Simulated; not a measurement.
# K: element substitutions

Take K in the bcc (W type) structure (space group Im-3m, No. 229; a = 5.2123 Å) as the base.

Each row replaces one element on all its sites; cell and atoms are relaxed.

Levels (PAW): PBEsol (420 eV, no spin-orbit coupling); r2SCAN (500 eV, no spin-orbit coupling).

Pressures by level, all at the geometries relaxed with PBEsol:

```tsv
case	PBEsol	r2SCAN
base	0.0 GPa	0.3 GPa
K → Na	0.0 GPa	0.3 GPa
K → Sr	0.0 GPa	1.1 GPa
K → Sc	0.0 GPa	3.0 GPa
```

Single points use the geometry relaxed with PBEsol. Their cutoffs differ, which shifts pressures a little. Stability against distortions was not tested. Sc is hcp at room temperature and ambient pressure, and bcc only at high temperature. The final runs are not spin-polarised. Sc has a high density of states at the Fermi level and may be magnetic at this level. This is not the structure that Sr has at room temperature and ambient pressure.
